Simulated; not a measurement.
The structure below was relaxed with the program, PBEsol, PAW, cutoff 420 eV, no spin-orbit coupling, at P = −1 GPa.

Space group I4/mmm (No. 139); a = b = 4.3601 Å, c = 2.5007 Å, α = β = γ = 90.00°

```json
[
 {"atom": "C", "site": "8h", "symmetry": "m.2m", "x": "0.1803", "y": "0.1803", "z": "0.0000"}
]
```

### Question
Write out a cell with all atoms.

### Answer
```xyz
8
Lattice="4.3601 0.0000 0.0000 0.0000 4.3601 0.0000 0.0000 0.0000 2.5007" Properties=species:S:1:pos:R:3 pbc="T T T"
C      2.9662     2.9662     1.2504
C      1.3939     2.9662     1.2504
C      0.7861     3.5740     0.0000
C      3.5740     3.5740     0.0000
C      0.7861     0.7861     0.0000
C      3.5740     0.7861     0.0000
C      2.9662     1.3939     1.2504
C      1.3939     1.3939     1.2504
```
This is the conventional cell.

Relaxations keep the symmetry of their start, so a distortion to a lower symmetry or another phase is not found.
